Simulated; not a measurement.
**BP under a change: tensor shear ε_xy = +0.86 %**

Base system: BP in the zinc blende structure (space group F-43m, No. 216; a = 4.5202 Å). Axes: x, y, z lie along the cube axes.

Perturbation: a pure shear with ε_xy = ε_yx = 0.0086, atoms relaxed at fixed cell.

Calculations: unnamed code, PBEsol, PAW, cutoff 420 eV, no SOC. Settings: 13×13×13 k-points, 0.05 eV Fermi–Dirac smearing.

The volume per atom remains 11.54 Å³ and the space group becomes Imm2 (No. 44) (base: F-43m (No. 216)). The shortest interatomic distance decreases by 0.007 Å (1.957 Å → 1.950 Å) and the energy increases by 2.0 meV/atom. The pressure (mean of the normal stresses, compression positive) is nearly the same (-0.01 GPa against 0.03 GPa) and the band gap shrinks by 0.11 eV to 1.00 eV. The gap character amounts to indirect, Γ → Γ–X (89 % along) and the smallest direct gap drops by 0.22 eV, from 3.38 eV to 3.16 eV. The valence-band top at Γ (three highest levels, from the VBM) becomes 0.00, -0.08, -0.16 eV (base: 0.00, 0.00, 0.00 eV) and the stress (xx, yy, zz, yz, xz, xy; compression positive) comes out as (0.05, 0.05, -0.01, 0.00, 0.00, -3.23) GPa.

Final structure:

```
BP
1.0
    0.01944     2.26010     2.26010
    2.26010     0.01944     2.26010
    2.27953     2.27953     0.00000
B P
1 1
Cartesian
  0.00000   0.00000   0.00356
  1.13977   1.13977   1.12649
```

The cells carry an imposed strain or load. No phonon test of stability was made. Labels are those of the standard path for the cell's own space group.
